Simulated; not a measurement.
A set of cells, compared by their work function (top / bottom face where they differ).

Cell A: a slab of W (bcc, Im-3m) cut along (110), 21 atoms, oblique cell of 6.37 × 5.51 Å (28.7 Å²), symmetry Cm within 0.02 Å, 10.8 Å thick under 16 Å of vacuum, in-plane vectors held at the crystal's; planes from bottom to top: W4 × 5 | Cl; added, foreign or displaced atoms, above the top plane: Cl bound to 3 W at 2.48–2.62 Å; spin state with PBE: run without spin, k-point mesh 9×10×1.
```yaml
crystal:
  lattice:
    - [6.36767, 0.00000, 0.00000]
    - [3.18384, 4.50262, 0.00000]
    - [0.00000, 0.00000, 27.00822]
  atoms:
    - { symbol: W, position: [0.00101, 0.99876, 0.29914] }
    - { symbol: W, position: [0.50021, 0.99877, 0.29914] }
    - { symbol: W, position: [0.00006, 0.49989, 0.29894] }
    - { symbol: W, position: [0.50104, 0.49789, 0.29898] }
    - { symbol: W, position: [0.75052, 0.49896, 0.37956] }
    - { symbol: W, position: [0.25048, 0.49903, 0.37955] }
    - { symbol: W, position: [0.75051, 0.99899, 0.37951] }
    - { symbol: W, position: [0.25053, 0.99894, 0.37920] }
    - { symbol: W, position: [0.00056, 0.99884, 0.46326] }
    - { symbol: W, position: [0.50054, 0.99898, 0.46325] }
    - { symbol: W, position: [0.00123, 0.49754, 0.46288] }
    - { symbol: W, position: [0.50017, 0.49968, 0.46288] }
    - { symbol: W, position: [0.75192, 0.49766, 0.54694] }
    - { symbol: W, position: [0.25039, 0.49768, 0.54696] }
    - { symbol: W, position: [0.75279, 0.99448, 0.54583] }
    - { symbol: W, position: [0.25043, 0.99913, 0.54664] }
    - { symbol: W, position: [0.00694, 0.98826, 0.62812] }
    - { symbol: W, position: [0.50480, 0.98826, 0.62812] }
    - { symbol: W, position: [0.99050, 0.51900, 0.62854] }
    - { symbol: W, position: [0.50682, 0.48633, 0.62543] }
    - { symbol: Cl, position: [0.16606, 0.16794, 0.69929] }
```

Cell B: a slab of W (bcc, Im-3m) cut along (110), 6 atoms, oblique cell of 3.18 × 2.76 Å (7.2 Å²), symmetry Cm within 0.02 Å, 10.8 Å thick under 16 Å of vacuum, in-plane vectors held at the crystal's; planes from bottom to top: W × 5 | Cl; added, foreign or displaced atoms, above the top plane: Cl bound to 3 W at 2.45–2.60 Å; spin state with PBE: run without spin, k-point mesh 18×20×1.
```
W5Cl
1.0
    3.18384     0.00000     0.00000
    1.59192     2.25131     0.00000
    0.00000     0.00000    27.00822
W Cl
5 1
Direct
  0.99912   0.00185   0.29940
  0.49892   0.00232   0.37992
  0.99930   0.00157   0.46348
  0.50174   0.99665   0.54680
  0.01871   0.96255   0.62889
  0.35721   0.28506   0.69990
```

Computed with an electronic-structure code (plane waves, PAW), its PAW set soft_1, cutoff 420 eV, 500 eV for r2SCAN. The structures are at rest with PBE, within the held lattices; other levels are single points on them. Neutral cells; Fermi-Dirac smearing of at most 0.10 eV in the solids, energies taken to zero width. The lattices are those relaxed with PBE, so at other levels the solids can be strained, which adds to the spread. Larger cells are relaxed from a start prepared with the learned potential CHGNet till forces fall under 0.03 eV/Å, which some starts already meet. No structure search was made; lower ones may exist. Spin-orbit coupling is left out. The d electrons get no Hubbard U. Values are for these cell sizes. A dispersion term ran beside these levels; it doesn't touch the electrons. Vacuum level less Fermi level; the slabs are metallic.

Task: Give the work function (top / bottom face where they differ) (eV) at the level PBE, cell by cell.

Result: 
| system | PBE |
|---|---|
| A | 4.41 / 4.79 |
| B | 4.03 / 4.80 |

With PBE the top face's value of A exceeds that of B by 0.38 eV.

Task: Does the picture change with the functional?

Result: 
```
cell       r2SCAN
----  -----------
A     4.47 / 4.86
B     4.11 / 4.87
```

With r2SCAN the top face's value of A exceeds that of B by 0.36 eV.

The program is a first-principles code.
